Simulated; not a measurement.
# Response to strain in PbTiO3

Start from PbTiO3 (space group P4mm, No. 99; a = 3.860 Å, c = 4.260 Å). Axes: x, y, z lie along a, b, c of the conventional cell.

Strains are applied to the cell and any free atomic positions relax; under biaxial strain the out-of-plane vector relaxes too; under stress the whole cell relaxes.

Levels (PAW): PBEsol (420 eV, no SOC); r2SCAN (500 eV, no SOC); HSE06 (420 eV, no SOC).

Band gaps by level, all at the geometries relaxed with PBEsol:

```csv
case,PBEsol,r2SCAN,HSE06
base,1.70 eV,2.05 eV,2.93 eV
"biaxial strain −1.42 %, plane normal [001], relaxed out of plane",1.73 eV,2.09 eV,2.99 eV
"uniaxial stress, 1 GPa tension along z",1.79 eV,2.15 eV,3.06 eV
"uniaxial stress, 2 GPa compression along z",1.64 eV,1.98 eV,2.83 eV
```

Single points use the geometry relaxed with PBEsol. HSE06 was sampled on its mesh, a few special points and the semilocal edge points, so its gap is an upper bound. With Pb present, leaving out spin-orbit coupling can change the band edges. Beyond what the load breaks, stability against distortions was not tested. The final runs are not spin-polarised.
